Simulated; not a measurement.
Start from AlN in the zinc blende structure (space group F-43m, No. 216; a = 4.370 Å). Axes: x, y, z lie along the cube axes.

Calculations: r2SCAN (plane waves to 500 eV, PAW, no spin-orbit coupling), earlier PAW set.

Modification: a free-standing slab of 5 layers (10 atoms, 2 a layer) is cut normal to [110], with 15 Å of vacuum and the in-plane cell held at bulk; the atoms are then relaxed.

**Question.** What does the calculation give for the gap character after the change?

**Answer.** The gap character comes out as indirect, U → Γ, where U is the corner of the slab's rectangular surface zone.

**Question.** What happens to the excess energy per area of both faces?

**Answer.** The excess energy per area of both faces (slab less bulk energy over the cell's area: twice a surface energy) is 5.05 J/m².

The excess energy carries the mismatch between the slab's and the bulk's meshes. Stability against distortions was not tested. This is not the structure that AlN has at room temperature and ambient pressure. Labels are those of the standard path for the cell's own space group.

The program is a quantum-chemistry and plane-wave code.
